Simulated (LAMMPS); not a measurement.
MD from the melt across the composition of CdSe (zinc blende) with a share x of Cd sites Hg; each row has its own temperature, so changes down the table mix the effects of composition and temperature.

Model: classical MD, pair style sw, file CdTeZnSeHgS0.sw (LAMMPS).

| x | volume | state | enthalpy | self-diffusion coefficient of Cd (not corrected for cell size) | T (K) |
|---|---|---|---|---|---|
| 0.25 | 34.22 ± 0.09 Å³/atom | liquid | -1.250 ± 0.002 eV/atom | (9.0 ± 0.2) × 10^-5 cm²/s | 1940 |
| 0.5 | 33.93 ± 0.06 Å³/atom | liquid | -1.178 ± 0.002 eV/atom | (7.5 ± 0.1) × 10^-5 cm²/s | 1780 |
| 0.75 | 33.50 ± 0.05 Å³/atom | liquid | -1.100 ± 0.001 eV/atom | (6.2 ± 0.4) × 10^-5 cm²/s | 1630 |

Caution: a run this short can hold a crystal over, or a liquid under, the potential's own melting point, which these runs don't give.

Caution: a real mixed crystal of this kind melts over a range of temperatures, not at one point, and loses its more volatile elements when open.

States go by the mean squared displacement: a species diffuses where it passes 1.5 Å², still rises and gives D over 1e-6 cm²/s; a crystal has left its structure where atoms lie 0.35 Å off their sites on average or a cubic box changes its shape by 3 %, or the axial ratios of another lie 8 % off the starting cell's, which the potential's own relaxation can also do.

Errors of D are the spread over four groups of atoms in one short run; a floor of about 5 %, a picked value, is safer.

Uncertainties are statistical and leave out the potential's own error.
